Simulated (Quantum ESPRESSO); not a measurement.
## σyy against uniaxial strain in zinc-blende BN (space group 216): C12 (Quantum ESPRESSO, LDA)

```xyz
2
Lattice="0.0000 1.7925 1.7925 1.7656 0.0000 1.7925 1.7656 1.7925 0.0000" Properties=species:S:1:pos:R:3 pbc="T T T"
B      0.0000     0.0000     0.0000
N      2.6484     2.6888     2.6888
```

Method of the run: LDA (PZ), GBRV 1.5 ultrasoft (LDA) pseudopotentials (plane waves; Quantum ESPRESSO). Settings: ecutwfc = 52 Ry; ecutrho = 260 Ry; occupations = smearing; smearing = fermi-dirac; degauss = 0.000734986 Ry; potentials = {B: b_lda_v1.4.uspp.F.UPF, N: n_lda_v1.2.uspp.F.UPF}; K_POINTS = automatic 18 18 18 0 0 0; conv_thr = 1e-10 Ry; mixing_beta = 0.5. The cell above is the first row's. The rows stretch one cube axis (x) by the strain ε and hold the other two. Stress is positive in tension. In all rows fractional positions and the k mesh are held.

```csv
ε (%),σyy (GPa)
-1.5,?
-1.0,-1.59
-0.5,-0.57
0.0,0.40
0.5,1.33
1.0,2.21
1.5,3.05
2.0,3.85
```

The 7 complete rows are fitted with a parabola, σyy against ε. Least squares gives σyy = 0.400 + 1.9002·ε - 0.0881·ε². Residuals (row less fit): -0.002, 0.002, 0.000, 0.002, -0.002, -0.002, 0.002; standard error 0.002 (degrees of freedom: 4). The slope at ε = 0, 1.9002 GPa per cent, gives C12 ≈ 100 × 1.9002 = 190 GPa, for the static lattice.

Question: Predict the withheld σyy at ε = -1.5 from the fit, and compare with the calculation.

Answer: σyy = 0.400 + 1.9002 × (-1.5) - 0.0881 × (-1.5)² = -2.649 GPa. The calculation gives -2.66 GPa, 0.011 GPa below the prediction (0.2 % of the range of σyy in the table). The row lies outside the fitted rows, so this is an extrapolation.

Carrying the step between the two nearest rows on in a straight line would have given -2.61, off by 0.05; series whose last step already gives the withheld value aren't shown. The reference cell has the volume at which an earlier scan in this program and functional put its minimum by a fit. The runs keep the symmetry of the cell, so they don't test it for distortions. The unstrained cell stands at a pressure of -0.40 GPa, and the constants belong to that pressure. By symmetry this strain leaves no force on the atoms; the largest in the rows is 0.000 eV/Å. Cutoffs and mesh are single choices, not tested for convergence of this quantity. Series with a scatter that would blur these digits, or in which a gap closes, are not shown. Strain series were run only where this level's volume lies within 10 % of a first guess from the measured size.
